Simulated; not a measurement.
In a bare TaN wire along [100], square section, 18 atoms a period, spin-degenerate bands cross the Fermi level 8 times between Γ and the zone edge.

The numbers are results of PBE (plane waves to 420 eV, PAW), not measurements. Mesh 1×1×14. No spin polarisation, so a magnetic state wasn't tested. Its periodic images repeat every 15.5 Å across the axis, centre to centre. An idealised model, cut from rocksalt TaN and relaxed (the stable bulk form is hexagonal). Symmetry and one short period hold its shape; lower forms weren't sought. Values not marked SOC lack spin–orbit coupling.

Task: What are the conductance and the two-terminal resistance of a perfect, endless piece?

Result: Each crossing on the half of the zone with k > 0 has a partner at −k, so it gives one mode in each direction. Counting spin there are 16 modes, each carrying e²/h = 38.74 μS. G = 16 × 38.74 = 619.8 μS and R = 1/G = 1.61 kΩ, whatever the length. Scattering by phonons, roughness and contacts can only raise R.
